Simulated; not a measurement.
OH on the (0001) surface of wurtzite GaN (2x2 N adatom at H3; a constructed slab, bottom: 3 H on 4 bottom sites), one in a cell of 36 Å², energies for each. Energies are against H2O(g) − ½ H2(g), without zero-point or thermal terms; each row is named by its start (#2, #3: further inequivalent places of a kind).

Host crystal: wurtzite GaN, with a band gap (PBE, scalar-relativistic without spin-orbit coupling).

The numbers are results of PBE (plane waves to 420 eV, PAW), not measurements.

Model: 46-atom slab, 13.4 Å thick at the start with caps and adatoms under the adsorbate (thin: gaps and levels are the slab's own), 4x4x1 mesh, Fermi-Dirac 0.01 eV, dipole correction, 23 atoms held, the rest relaxed; each run with such symmetry as its start has; spin-polarised, no spin-orbit, no U, no dispersion correction.

A negative adsorption energy means that the adsorbate is more stable on the surface than in its reference. Starts that drift may end in the same place. Heights count from the host atoms within 0.3 Å of the top one.

```json
[
 {"starting site": "top N", "E_ads (eV)": "…", "height (Å)": "1.43", "nearest host atom (Å)": "N 1.44", "bonded to": "N", "Δ work function (eV)": "-1.98", "lateral drift (Å)": "0.2", "moment (μB)": "0.0"},
 {"starting site": "over Ga at depth 1.1 Å", "E_ads (eV)": "-0.35", "height (Å)": "0.56", "nearest host atom (Å)": "Ga 1.84", "bonded to": "Ga", "Δ work function (eV)": "–", "lateral drift (Å)": "3.2", "moment (μB)": "1.0"},
 {"starting site": "over Ga at depth 1.1 Å #2", "E_ads (eV)": "-0.35", "height (Å)": "0.56", "nearest host atom (Å)": "Ga 1.84", "bonded to": "Ga", "Δ work function (eV)": "–", "lateral drift (Å)": "3.3", "moment (μB)": "1.0"},
 {"starting site": "hollow N-N-N over Ga at depth 1.8 Å", "E_ads (eV)": "-0.35", "height (Å)": "0.56", "nearest host atom (Å)": "Ga 1.84", "bonded to": "Ga", "Δ work function (eV)": "–", "lateral drift (Å)": "0.3", "moment (μB)": "1.0"}
]
```

Problem. Fill in the missing entries.

Solution. 
- top N, E_ads (eV): 1.12
